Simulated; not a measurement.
The slab is Si(100) 2x1 dimer surface, one row of 4 dimers, 5 layers, bottom layer H-capped and fixed, every top atom capped by H; cell 7.7 x 15.3 Å; two neighbouring H replaced by NH2; about 5 Å thick over the host's atoms, 24 atoms held; the lower dihydride is canted and the layers over it are shifted sideways by a few tenths of an Å, alike in all states. Computed with PBE-D3(BJ) (plane waves to 420 eV, PAW). k mesh 2 x 1 x 1. The slab states were run without spin polarisation. No spin-orbit coupling. Results hold for this slab, coverage and mesh. No zero-point or entropy terms are included. Each state was relaxed from one prepared geometry.

End state of this step: TMI exchanges a ligand with a surface N-H group and alkane forms. Atoms near the product:

```
atom    x (Å)   y (Å)   z (Å)
------  -----  ------  ------
N(62)   4.684   8.412   9.305
H(63)   6.217   7.287  11.230
H(64)   4.176   7.721   9.870
N(65)   8.794   8.098   9.276
H(66)   7.798   7.927   9.415
H(67)   9.114   8.789   9.953
In(a0)  4.810  10.219  10.453
C(a1)   2.962  10.539  11.548
H(a2)   2.621   9.585  11.970
H(a3)   3.097  11.263  12.359
H(a4)   2.197  10.921  10.861
C(a5)   6.844  10.917  10.615
H(a6)   6.883  12.007  10.716
H(a7)   7.316  10.456  11.492
H(a8)   7.386  10.612   9.714
C(a9)   6.789   7.163  12.157
H(a10)  6.764   8.091  12.739
H(a11)  6.355   6.350  12.750
H(a12)  7.828   6.920  11.905
```

### Question
What energy does it take to move CH4 into the gas, one a cell, with the surface relaxed behind it, and what are its closest contacts before it leaves?

### Answer
0.14 eV. Its closest contacts to the rest of the cell: H(63)...H(64) 2.49 Å, H(63)...H(66) 2.49 Å, H(a12)...H(66) 2.69 Å.

Here TMI is trimethylindium.
